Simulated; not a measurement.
**Sn: alloy series**

The parent structure is Sn in the diamond structure (space group Fd-3m, No. 227; a = 6.569 Å).

The other end (x = 1) is Si in the diamond structure (space group Fd-3m, No. 227): 20.17 Å³/atom, gap 0.78 eV.

Si replaces a fraction x of Sn; each row is one arrangement (x, atoms in the cell, starting space group or random), fully relaxed.

Level of theory: Kohn–Sham DFT with the r2SCAN functional, run with PAW and 500 eV plane waves, spin-orbit coupling left out, earlier PAW set.

```json
[
 {"Si fraction x": "0", "volume per atom (Å³/atom)": "35.429"},
 {"Si fraction x": "0.125 (R3m, 8 atoms)", "volume per atom (Å³/atom)": "33.306"},
 {"Si fraction x": "0.375 (Pmm2, 8 atoms)", "volume per atom (Å³/atom)": "29.003"},
 {"Si fraction x": "0.5 (Imm2, 6 atoms)", "volume per atom (Å³/atom)": "27.090"},
 {"Si fraction x": "0.5 (Pmm2, 8 atoms)", "volume per atom (Å³/atom)": "26.920"},
 {"Si fraction x": "0.5 (R-3m, 8 atoms)", "volume per atom (Å³/atom)": "27.214"},
 {"Si fraction x": "0.75 (P-4m2, 4 atoms)", "volume per atom (Å³/atom)": "?"},
 {"Si fraction x": "1", "volume per atom (Å³/atom)": "20.169"}
]
```

Q: Fit V(x) = (1 − x) V(0) + x V(1) − b x(1 − x) with the ends held (b = 0 is Vegard's rule) to the rows shown and predict the withheld row.

A: Least squares on the printed values gives b = 2.88 Å³/atom, against 23.984 Å³/atom from the straight line alone (largest residual 0.160 Å³/atom); this predicts 23.445 Å³/atom, and the run gives 23.428 Å³/atom, 0.017 lower.

These are small ordered cells, not random alloys; other orderings at the same x differ. Stability against distortions was not tested. All final runs are without spin polarisation.
